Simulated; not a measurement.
Cell and atoms of amorphous germanium telluride (Ge₂₄Te₂₄):

```xyz
48
Lattice="11.0384 0.0000 0.0000 0.0000 11.0384 0.0000 0.0000 0.0000 11.0384" Properties=species:S:1:pos:R:3 pbc="T T T"
Ge     7.2667     5.6067     5.5928
Ge     2.0409    10.9737     5.5557
Ge    10.9560     4.8061     1.6341
Ge     2.2628     0.5646    10.6553
Ge    10.8240     3.8583     8.0729
Ge     0.4942     8.5152     8.9860
Ge     4.8484    10.2648     1.3617
Ge     4.0777    10.1530     7.0880
Ge    10.3918     3.2285     3.6799
Ge     4.4142     4.7321     7.8663
Ge     2.7263     6.5926     0.0494
Ge     8.2817     0.3524    10.7107
Ge     2.2933     6.5599     5.5038
Ge    10.3189     7.5366     3.7809
Ge     8.8634     9.7192     6.8161
Ge     6.1619     8.0932     9.3698
Ge     7.9559     2.2733     7.2344
Ge     3.8865     3.1135     2.3179
Ge     8.0647     0.2574     3.4537
Ge     1.3269     1.8278     7.2145
Ge     7.6509     2.9018     2.8859
Ge     4.7230     5.3949     3.5607
Ge     7.7822     4.8522     8.8160
Ge     2.6719     1.0038     3.2144
Te     7.8856     8.6643     4.4552
Te    10.8637     0.2196     9.1042
Te     9.7683     1.1165     5.4554
Te     3.5491     7.5643     2.4915
Te     3.2257     9.1938     9.5681
Te     1.8128     5.7383     8.2376
Te    10.0148     5.2418     5.5561
Te     5.9712     2.0083     0.7867
Te     2.0395     3.2973     4.7791
Te    10.2797     0.7482     1.7814
Te     4.9355    10.7992     4.1017
Te     4.7070     7.5298     6.4382
Te     8.7549     7.4429     8.4412
Te     3.6972     1.9625     8.5684
Te    11.0332     7.3949     0.5440
Te     7.2072     8.9877     0.7682
Te     7.3831     5.6228     2.6422
Te     0.6220     8.7490     6.0664
Te     5.4911     5.5082    10.3200
Te     2.1714     3.8640     0.4144
Te     1.1773     9.7027     2.0367
Te     9.4398     3.5465    10.7615
Te     6.1734     2.9977     5.3005
Te     6.6850    10.9408     7.9859
```

Method: PBE-D3(BJ), scalar-relativistic without spin-orbit coupling, PAW (unnamed code default set, large-core Te) (plane waves to 420 eV).

It comes from a melt-quench run on a machine-learned potential (CHGNet), relaxed afterwards by DFT. The hot cell started wider than the set density and was brought back towards it in steps. It is the lowest in DFT energy of 4 quenches. It is a model cell: composition and starting density were chosen by hand, and all elements were melted together. The geometry includes D3(BJ) dispersion. Its density started from a set value of 5.60 and ended at 5.93 g/cm³. The simulated quench (nominally 42 K/ps over its main leg) is rapid and tends to freeze in more defects than a deposited or slowly cooled glass has. A cell of this size samples the disorder only roughly. The volume was free in the relaxation, at fixed shape. Stress components on the final sampling reach 0.6 GPa. On a 2×2×2 Γ-centred mesh force components of up to 0.31 eV/Å stay, since the relaxation ran on one k-point at (1/4, 1/4, 1/4).

Bonds are counted up to Ge-Ge 2.85 Å, Ge-Te 3.16 Å, Te-Te 3.31 Å.

Give the coordination numbers, mean bond lengths and angles.


| Quantity | Result |
|---|---|
| Mean coordination of Ge | 4.00 (8 with 3, 9 with 4, 6 with 5, 1 with 6) |
| Mean coordination of Te | 3.58 (1 with 2, 10 with 3, 11 with 4, 2 with 5) |
| Mean Ge-Te bond | 2.866 Å (spread 0.116 Å, 80 counted) |
| Mean Ge-Ge bond | 2.667 Å (spread 0.047 Å, 8 counted) |
| Mean Te-Te bond | 3.024 Å (spread 0.153 Å, 3 counted) |
| Bond angle at Ge | mean 104.5°, spread 25.1° |
| Bond angle at Te | mean 103.4°, spread 24.9° |

List the pairs of like atoms that count as bonded by the rules above.

Ge2-Ge24 (2.65 Å), Ge2-Ge20 (2.62 Å), Ge2-Ge8 (2.68 Å), Ge3-Ge9 (2.64 Å), Ge5-Ge20 (2.69 Å), Ge18-Ge24 (2.59 Å), Ge18-Ge22 (2.73 Å), Ge19-Ge21 (2.74 Å), Te28-Te45 (3.23 Å), Te34-Te45 (2.86 Å), Te39-Te45 (2.99 Å).
